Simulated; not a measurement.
FeCo (model structure, started from the CuAu type, Pm-3m, No. 221, 2 atoms in the cell)

Method: r²SCAN (PAW).

Settings: plane-wave cutoff 500 eV, 24×24×18 k mesh (along the axes of the cell as run), Fermi–Dirac smearing 0.1 eV, spin-polarised with parallel moments, scalar-relativistic PAW data made under PBE.

Cell (relaxed at this level):

```xyz
2
Lattice="2.8371 0.0000 0.0000 0.0000 2.8371 0.0000 0.0000 0.0000 2.8376" Properties=species:S:1:pos:R:3 pbc="T T T"
Fe     1.4186     1.4186     1.4188
Co     0.0000     0.0000     0.0000
```

```yaml
band_gap: zero (no gap)
```

Note: the magnetic order was assumed, not searched for or taken from measurement; a magnet's gap depends somewhat on the PAW data.

Static lattice: no zero-point or thermal effects.

Computing time: very roughly 17 core-minutes.

A model structure was made by putting elements into a prototype or built by hand; here it ended with the formula and space group of a phase in our tables.

The program is a code for electronic structure.
